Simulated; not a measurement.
PBE against PBEsol: Mg2Sn, Sn interstitial

The reference is a 12-atom supercell of Mg2Sn (space group Fm-3m, No. 225; a = 6.8161 Å) at its relaxed geometry.

(Cell as relaxed with PBE.)

Levels (PAW): PBE (420 eV, without spin-orbit coupling); PBEsol (420 eV, no spin-orbit coupling).

Each level relaxes its own structure.

The change: a neutral Sn interstitial (started 2.95 Å from the nearest host atom in the PBE cell, 2.92 Å in the smaller PBEsol cell), atoms relaxed at fixed cell, starting from a slightly rattled geometry.

```json
[
 {"quantity": "final site of the added atom", "PBE": "8 Mg at 3.01 Å and 6 Sn at 3.41 Å", "PBEsol": "8 Mg at 2.98 Å and 6 Sn at 3.37 Å"},
 {"quantity": "largest displacement of a host atom from its site in the perfect cell", "PBE": "0.06 Å", "PBEsol": "0.06 Å"},
 {"quantity": "pressure", "PBE": "3.5 GPa", "PBEsol": "3.6 GPa"}
]
```

Both leave the added atom on the same site, with 8 Mg and 6 Sn around it; the distances are slightly shorter with PBEsol, whose cell is smaller. The two also agree on the largest displacement of a host atom from its site in the perfect cell. Neither level is exact; PBEsol is the comparison here, not a measurement.

In so small a cell the defect repeats every few ångströms: this is an ordered compound, not a dilute defect.
